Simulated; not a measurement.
GaN-ML on MoSe2 (MoSe2 trigonal-prismatic (1H); the planes next to the gap being Se below and Ga/N above; facing Ga atop Se, held by symmetry; GaN-ML a predicted or substrate-bound sheet, here free; layers strained to one cell; relaxed with plain PBE without a dispersion term, which tends to leave such layers too far apart), space group P3m1.

```yaml
crystal:
  lattice:
    - [3.28228, 0.00000, 0.00000]
    - [-1.64114, 2.84254, 0.00000]
    - [0.00000, 0.00000, 24.69000]
  atoms:
    - { symbol: Se, position: [0.66667, 0.33333, 0.35863] }
    - { symbol: Mo, position: [0.33333, 0.66667, 0.42678] }
    - { symbol: Se, position: [0.66667, 0.33333, 0.49487] }
    - { symbol: Ga, position: [0.66667, 0.33333, 0.64339] }
    - { symbol: N, position: [0.00000, 0.00000, 0.64377] }
```

Method: PBE (plane waves to 420 eV, PAW). Scalar-relativistic, without spin–orbit coupling; the runs are not spin-polarised; PBE gaps are too small against experiment. Its k-point mesh 12×12×1, Fermi–Dirac width 0.01 eV. A dipole correction is on.

Task: List the levels next to the gap at Γ of this cell's own zone (1×1 for both layers, so nothing is folded), from the top of the valence band (the table ends after a fixed count of bands, which can cut a degenerate set).

Result: 
```json
[
 {"band": "v4", "E − E_v (eV)": "-1.150"},
 {"band": "v3", "E − E_v (eV)": "-0.499"},
 {"band": "v2", "E − E_v (eV)": "-0.499"},
 {"band": "v1", "E − E_v (eV)": "-0.426"},
 {"band": "c1", "E − E_v (eV)": "1.896"},
 {"band": "c2", "E − E_v (eV)": "2.844"},
 {"band": "c3", "E − E_v (eV)": "2.844"},
 {"band": "c4", "E − E_v (eV)": "3.058"}
]
```
